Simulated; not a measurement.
**The (111) surface of fcc Al in its 1x1 cell, outermost plane spacing 2.33 Å in the ideal cut**

All values below come from PBE (plane waves to 420 eV, PAW).

Model: 2-atom slab, 2.3 Å thick at the start (thin: gaps and levels are the slab's own), 15x15x1 mesh, Fermi-Dirac 0.1 eV, dipole correction, all atoms relaxed; held to the start's symmetry, so lower structures may exist; no spin, no spin-orbit, no U.

| Quantity | Value |
|---|---|
| surface energy (mean of both faces) | 0.82 J/m² |
| surface energy before relaxation | 0.83 J/m² |
| work function of the top face | 4.17 eV |
| energy released by relaxation | 0.006 eV |
| cost | roughly 7 core-seconds |
